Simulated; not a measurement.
The reference is MgO in the rock salt structure (space group Fm-3m, No. 225; a = 4.208 Å). Axes: x, y, z lie along the cube axes.

Level of theory: DFT with r2SCAN, PAW potentials and a 500 eV plane-wave cutoff, without spin-orbit coupling, earlier PAW set.

Before the change:

* **Band gap**: 5.68 eV
* **Electron mass**: 0.36 mₑ (at Γ)
* **Valence-band top at Γ**: 0.00, 0.00, 0.00 eV

It is then changed as follows: biaxial strain −0.14 %, plane normal [111], relaxed out of plane (Cartesian); in-plane vectors clamped, the third vector and the atoms free.

Q: What happens to the in-plane stress, band gap, electron mass and valence-band top at Γ?

A: The mean in-plane stress (compression positive) amounts to +0.6 GPa; the band gap increases by 0.02 eV to 5.70 eV; the electron mass (principal values) stays nearly the same, at 0.37 mₑ (at Γ) (base: 0.36 mₑ, a step that comes mostly from rounding); the valence-band top at Γ (three highest levels, from the VBM) changes from 0.00, 0.00, 0.00 eV to 0.00, 0.00, -0.01 eV.

Effective masses come from finite differences of ±0.01 Å⁻¹. One number stands for values within 4 % of each other. Whether these cells are dynamically stable was not tested.
